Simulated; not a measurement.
The parent structure is Ta in the bcc (W type) structure (space group Im-3m, No. 229; relaxed with 0.1 eV smearing).

```yaml
crystal:
  lattice:
    - [-1.66023, 1.66023, 1.66023]
    - [1.66023, -1.66023, 1.66023]
    - [1.66023, 1.66023, -1.66023]
  atoms:
    - { symbol: Ta, position: [0.00000, 0.00000, 0.00000] }
```

Cartesian axes are those of the cell as printed.

Calculations: DFT with PBE, PAW potentials and a 420 eV plane-wave cutoff, no spin-orbit coupling.

Strains are applied to the cell and any free atomic positions relax; under biaxial strain the out-of-plane vector relaxes too.

One change was made to it. Results:

The energy increases by 16 meV/atom; the pressure goes from zero to -6.9 GPa.

Task: Which of these changes matches the shifts?
(A) isotropic strain −1.43 %
(B) uniaxial strain ε_yy = +2.69 %
(C) isotropic strain +1.28 %
(D) biaxial strain +0.84 %, plane normal [110], relaxed out of plane

Result: C, isotropic strain +1.28 %. For comparison, the energy relative to the base in the other runs: biaxial strain +0.84 %, plane normal [110], relaxed out of plane gives +2.2 meV/atom; isotropic strain −1.43 % gives +21 meV/atom; uniaxial strain ε_yy = +2.69 % gives +10 meV/atom.

No phonon test of stability was made. The final runs are not spin-polarised.
